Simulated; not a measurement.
A computed series for K3Sb: response to strain

Base system: K3Sb (space group P6_3/mmc, No. 194).

```
CELL_PARAMETERS angstrom
      6.01479     0.00000     0.00000
     -3.00740     5.20897     0.00000
      0.00000     0.00000    10.67683
ATOMIC_POSITIONS crystal
  Sb 0.33333 0.66667 0.25000
  Sb 0.66667 0.33333 0.75000
  K  0.00000 0.00000 0.25000
  K  0.00000 0.00000 0.75000
  K  0.33333 0.66667 0.58169
  K  0.66667 0.33333 0.08169
  K  0.33333 0.66667 0.91831
  K  0.66667 0.33333 0.41831
```

Cartesian axes are those of the cell as printed.

Strains are applied to the cell and any free atomic positions relax.

Level of theory: PBEsol (plane waves to 420 eV, PAW, no spin-orbit coupling).

```json
[
 {"change": "base", "largest internal atomic displacement": "–", "band gap": "0.43 eV", "volume per atom": "41.81 Å³", "electron mass": "0.091 mₑ along c, 0.13 mₑ across (at Γ)"},
 {"change": "uniaxial strain ε_xx = +0.75 %", "largest internal atomic displacement": "0.014 Å", "band gap": "0.42 eV", "volume per atom": "42.13 Å³", "electron mass": "0.089 mₑ along z, 0.12 mₑ across (at Γ)"},
 {"change": "uniaxial strain ε_xx = +1.50 %", "largest internal atomic displacement": "0.029 Å", "band gap": "0.41 eV", "volume per atom": "42.44 Å³", "electron mass": "0.087 mₑ along z, 0.12 mₑ across (at Γ)"},
 {"change": "uniaxial strain ε_xx = +2.25 %", "largest internal atomic displacement": "0.044 Å", "band gap": "0.40 eV", "volume per atom": "42.76 Å³", "electron mass": "0.085 mₑ along z, 0.12 mₑ across (at Γ)"}
]
```

Spin-orbit coupling, missing from the scalar runs, can matter with Sb. Effective masses come from finite differences of ±0.01 Å⁻¹. Stability against distortions was not tested.

The program is a code for electronic structure.
